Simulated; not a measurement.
We consider cubic perovskite BaZrO3, described by PBE0 (plane waves, PAW).

Settings: plane-wave cutoff 460 eV, 6×6×6 k mesh, Fermi–Dirac smearing 0.01 eV, scalar-relativistic PAW data made under PBE.

A third-order Birch–Murnaghan fit to the energies gives V0 = 14.733 Å³/atom, B0 = 166 GPa, B′ = 4.3.

| V (Å³/atom) | P (GPa) |
|---|---|
| 13.988 | ___ |
| 14.356 | ___ |
| 14.805 | ___ |
| 15.093 | ___ |
| 15.461 | -7.20 |

Problem. Estimate the withheld pressures from this fit; the answers are the runs' own values.

Solution. 
- 13.988, P (GPa): 9.62
- 14.356, P (GPa): 4.54
- 14.805, P (GPa): -0.80
- 15.093, P (GPa): -3.80

The formula P = (3/2) B0 (x^(7/3) − x^(5/3)) [1 + (3/4)(B′ − 4)(x^(2/3) − 1)] with x = V0/V meets the computed pressures within 0.02 GPa when these rounded values are put in.

Measured, for comparison: bulk modulus 189 GPa (temperature not stated, not corrected to a static lattice; as tabulated in Sepliarsky et al. (2023), arXiv:2212.03924); equilibrium volume per atom 14.72 Å³/atom (temperature not stated, not corrected to a static lattice; as tabulated in Evaestov et al. (2010), arXiv:1010.1170). Computed less measured: bulk modulus -12 %, equilibrium volume per atom +0.1 %.

Note: the relaxation could not lower the start's symmetry, so the cell can be a saddle point above a distorted one.

Spin–orbit coupling is not included.

The computed numbers hold no vibrational or temperature effects.
